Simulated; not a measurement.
**PBE against PBEsol: Ni(OH)2**

The parent structure is Ni(OH)2 (space group P-3m1, No. 164; a = 3.175 Å, c = 4.677 Å; ferromagnetic; a cell from a computed database, its experimental status unchecked; layered).

(Cell as relaxed with PBE.)

Levels (PAW, earlier PAW set): PBE (420 eV, scalar-relativistic without spin-orbit coupling); PBEsol (420 eV, scalar-relativistic without spin-orbit coupling).

Each level relaxes its own structure.

```tsv
quantity	PBE	PBEsol
volume per atom	8.17 Å³	…
lattice parameter a	3.175 Å	…
lattice parameter c	4.677 Å	…
band gap	1.20 eV	…
gap character	indirect, A → k = (0, 1/3, -0.286) in the run's primitive reciprocal basis	…
magnetic state	ferromagnetic	…
largest site moment	1.60 μB	…
```

Given the PBE results, estimate those of PBEsol.


- volume per atom, PBEsol: 7.39 Å³
- lattice parameter a, PBEsol: 3.120 Å
- lattice parameter c, PBEsol: 4.383 Å
- band gap, PBEsol: 0.95 eV
- gap character, PBEsol: indirect, A → k = (0, 1/3, -1/4) in the run's primitive reciprocal basis
- magnetic state, PBEsol: ferromagnetic
- largest site moment, PBEsol: 1.58 μB

PBE's volume per atom lies 0.78 Å³ above PBEsol's (10.5 %); PBE's lattice parameter a lies 0.055 Å above PBEsol's (1.8 %); PBE's lattice parameter c lies 0.2948 Å above PBEsol's (6.7 %); PBE's band gap lies 0.25 eV above PBEsol's; they disagree on the gap character; the two agree on the magnetic state. Neither level is exact; PBEsol is the comparison here, not a measurement.

Whether these cells are dynamically stable was not tested. No Hubbard U is applied and the magnetic state is the run's own (Ni(OH)2 ferromagnetic); small cells can't hold the antiferromagnetic order that many such compounds have, so gaps and moments can be off. Where the two band edges lie in opposite spin channels, the gap is a spin-flip gap. No dispersion term is included, though the crystal is made of layers, chains or molecules, so its spacings can come out too wide.
